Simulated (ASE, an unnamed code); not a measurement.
ScAl3, cell Sc27Al81, held well above this temperature first, at a temperature that wasn't checked against the liquidus, so perhaps supercooled [in the CHGNet run: it was liquid; mean temperature 1705 K (target 1720 K); density 2.52 g/cm³, volume +20 % from the start crystal's], 1720 K. 6 frames were taken from MD with ASE with the machine-learned potential CHGNet 0.3.0 and computed both with the unnamed code with PBE and with the machine-learned potential CHGNet 0.3.0.

```yaml
plane_wave_cutoff: 420 eV
k-points: one point, (1/4, 1/4, 1/4)
Fermi-Dirac width: 0.148 eV
spin: not polarised; no spin-orbit coupling
```

The cell was prepared with CHGNet: melt: 800 steps of 1.5 fs, 2703 K, NVT (Langevin); cool: 220 steps of 1.5 fs, 2703 to 1828 K, NVT (Langevin); cool: 290 steps of 2.0 fs, 1828 to 1720 K, Langevin with a Berendsen-type barostat every 10 steps; settle: 590 steps of 2.0 fs, 1720 K, Langevin with a Berendsen-type barostat every 10 steps; hold: 300 steps, 1720 K, NVT (Langevin) at the mean cell. Atoms moved only 0.9 Å² (mean square) in the hot stage, so mixing may be incomplete. On the run's last frame a denser k-mesh moved the forces by 0.030 eV/Å rms, the static pressure by 0.00 GPa and the free energy by 0 meV/atom, which is about how far such values are converged.

Question: Is the potential accurate for this state? Give its errors.

Answer: 
```
Quantity                                                 Result
--------------------------------------  -----------------------
rms force component in DFT                            0.77 eV/Å
rms force difference, CHGNet less DFT                0.204 eV/Å
relative force difference                                  27 %
slope of CHGNet against DFT forces                         1.12
rms difference of relative energies                5.0 meV/atom
spread of DFT energies over the frames            13.2 meV/atom
static pressure, CHGNet less DFT                      -0.96 GPa
force difference by element             Al 0.184, Sc 0.256 eV/Å
```
Forces are off by 27 % of their rms size. The potential was trained on another code's PBE and PBE+U relaxation paths of database crystals (MPtrj), so part of the difference is that of settings: a denser k-mesh moves the DFT forces of one frame by 0.030 eV/Å rms and its pressure by 0.00 GPa.
